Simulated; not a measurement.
Most stable of the computed structures of the (111)A surface of zinc-blende AlSb (Al plane on top) against the chemical potentials. Δμ(H) counts from half an H2 molecule at 0 K; Δμ(Al) runs from -0.34 eV (Sb-rich) to 0 (Al-rich), a span set by the bulk's formation energy. Candidates: 2x2 Al vacancy [spin start, no net moment]; 2x2 with 1 H on 4 top atoms [spin, 2.0 μB a cell]; 2x2 with 3 H on 4 top atoms; 2x2 Al adatom at T1 (2 Al–Al bonds formed) [spin start, no net moment]. Reservoirs: Al: fcc Al, Sb: rhombohedral Sb. These are constructed structures in small cells; real faces may alloy, dewet or reconstruct in larger ones, and not all known structures of the face are among them. Slabs of about 15 Å with all that they carry, Fermi-Dirac smearing of 0.025 eV. Bottom of the slabs: H caps. Relaxed from the named starts with such symmetry as they have, on meshes of like density; energies extrapolated to zero smearing; no spin-orbit coupling, no U. Spin-polarised runs, if any, are marked in brackets, and their order is one that fits the cell; the others ran without spin.

These are PBE (plane waves to 420 eV, PAW) values and carry that method's errors.

```
Δμ(H) (eV)            Δμ(Al) = -0.34 eV            Δμ(Al) = -0.26 eV            Δμ(Al) = -0.17 eV            Δμ(Al) = -0.09 eV             Δμ(Al) = 0.00 eV
----------  ---------------------------  ---------------------------  ---------------------------  ---------------------------  ---------------------------
-2.0                     2x2 Al vacancy               2x2 Al vacancy               2x2 Al vacancy                          ___                          ___
-1.5                     2x2 Al vacancy               2x2 Al vacancy               2x2 Al vacancy               2x2 Al vacancy               2x2 Al vacancy
-1.0                                ___               2x2 Al vacancy               2x2 Al vacancy               2x2 Al vacancy               2x2 Al vacancy
-0.5                     2x2 Al vacancy               2x2 Al vacancy               2x2 Al vacancy               2x2 Al vacancy               2x2 Al vacancy
0.0         2x2 with 3 H on 4 top atoms  2x2 with 3 H on 4 top atoms  2x2 with 3 H on 4 top atoms  2x2 with 3 H on 4 top atoms  2x2 with 3 H on 4 top atoms
```

**Question.** Complete the blanks.

**Answer.** 
- -2.0, Δμ(Al) = -0.09 eV: 2x2 Al vacancy
- -2.0, Δμ(Al) = 0.00 eV: 2x2 Al vacancy
- -1.0, Δμ(Al) = -0.34 eV: 2x2 Al vacancy
